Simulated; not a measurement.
**GeSe in the wurtzite structure (space group P6_3mc, No. 186; a hypothetical phase, not in the database extracts checked)**

```
CELL_PARAMETERS angstrom
      4.79018     0.00000     0.00000
     -2.39509     4.14842     0.00000
      0.00000     0.00000     5.86250
ATOMIC_POSITIONS crystal
  Ge 0.66667 0.33333 0.03471
  Ge 0.33333 0.66667 0.53471
  Se 0.66667 0.33333 0.59049
  Se 0.33333 0.66667 0.09049
```

All numbers come from Kohn–Sham DFT with the PBE functional, run with PAW and 420 eV plane waves, spin-orbit coupling left out, earlier PAW set. k-mesh 8×8×6 (Γ-centred); smearing 0.05 eV (Fermi–Dirac).

```yaml
volume_per_atom: 29.12 Å³
density: 4.32 g/cm³
band_gap: 0.92 eV, indirect, M–K (60 % along; H lies only 0.002 eV lower) → K–Γ (73 % along)
total_energy: -4882.166 eV/atom (σ→0; compares only within this code and set-up)
```

Whether these cells are dynamically stable was not tested.
